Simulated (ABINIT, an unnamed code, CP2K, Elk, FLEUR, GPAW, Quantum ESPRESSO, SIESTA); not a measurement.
# Code comparison for LiAlO₂ (R-3m, 4 atoms in the cell)

Self-consistent single point.

```yaml
crystal:
  lattice:
    - [1.39661, 0.80634, 4.70567]
    - [-1.39661, 0.80634, 4.70567]
    - [0.00000, -1.61267, 4.70567]
  atoms:
    - { symbol: Li, position: [0.00000, 0.00000, 0.00000] }
    - { symbol: Al, position: [0.50000, 0.50000, 0.50000] }
    - { symbol: O, position: [0.23860, 0.23860, 0.23860] }
    - { symbol: O, position: [0.76140, 0.76140, 0.76140] }
```

All programs got the same cell, k-point mesh and kind of occupations (some realise fixed ones as a very narrow smearing) (in the unnamed code's words: kpoints.mp_grid.grid = 9 9 9; scf.occupations.method = fixed); potentials, basis and cutoffs are each program's usual ones.

```tsv
code	model	pressure (GPa)	largest force (eV/Å)	gap on the mesh (eV)	k-points	cutoff
ABINIT	PBEsol, norm-conserving pseudopotentials (PseudoDojo nc-sr-04 PBEsol standard)	1.66	0.134	6.548	85	42 Ha
Quantum ESPRESSO	PBEsol, PseudoDojo standard norm-conserving (PBESOL) pseudopotentials	1.66	0.134	6.548	85	85 Ry
CP2K	PBEsol, GPW, DZVP-MOLOPT-SR-GTH basis, GTH-PBE potentials (GTH_POTENTIALS)	4.22	0.367	6.422	365	grid 450 Ry
unnamed code	PBEsol, default PAW files made with PBE	1.61	0.182	6.512	85	default
GPAW	PBEsol, GPAW PAW datasets PBEsol (made by gpaw-setup)	–	0.314	6.519	85	900 eV
Elk	PBEsol, all-electron FP-LAPW, Elk's shipped species files, APW+lo basis with extra local orbitals	–	–	6.484	85	rgkmax 8
SIESTA	GGA PBEsol, numerical atomic orbitals TZP, PseudoDojo PBEsol standard norm-conserving potentials (rewritten from UPF to PSML)	4.83	0.391	6.490	365	grid 400 Ry
FLEUR	PBEsol, all-electron FLAPW (FLEUR), scalar-relativistic valence	–	0.183	6.596	85	Kmax 4.5 1/bohr
```

A dash marks a value that a program does not give, or that is left out as unsure.

Gaps are read on the mesh.

The spread over the programs that give each value: pressure within 3.22 GPa; largest force within 0.257 eV/Å; gap on the mesh within 0.174 eV.

The starting cell comes from a database of computed structures (which also holds hypothetical and non-ambient phases and stackings), without a prior relaxation at this level.

**Question.** Why do the programs differ, and what cannot be compared?

**Answer.** Differences of this kind can come from the potentials, where these differ, and from what each basis and cutoff leave unconverged. The valence holds different numbers of electrons (ABINIT 18, Quantum ESPRESSO 18, CP2K 18, the unnamed code 18, GPAW 16, SIESTA 18, FLEUR 16). The zero of total energies and Fermi levels follows the potentials and each program's conventions, so they are not compared here. CP2K and SIESTA use small atom-centred bases, whose incompleteness enters pressures, forces and empty levels differently from a plane-wave cutoff. Elk and FLEUR treat all electrons, but the usual bases taken here (sphere radii, linearisation, local orbitals, empty states) were not tested for convergence, so the values are no reference for the others. The unnamed code's pressure is given at a fixed set of plane waves, as the other plane-wave codes print theirs; with its correction for the finite basis it is 2.45 GPa (the shift of 0.84 GPa shows how far the cutoff is from converged). The pressure of GPAW is left out: its cutoff lies under the one at which its stress was checked. The pressure of CP2K (cutoff grid 450 Ry) stands apart; its basis, cutoff or potentials may be behind it, which these runs do not show. The pressure of SIESTA (cutoff grid 400 Ry) stands apart; its basis, cutoff or potentials may be behind it, which these runs do not show. The programs reduce the same mesh by symmetry to different extents, which changes the work and not the result.

Keys are those of the unnamed code.
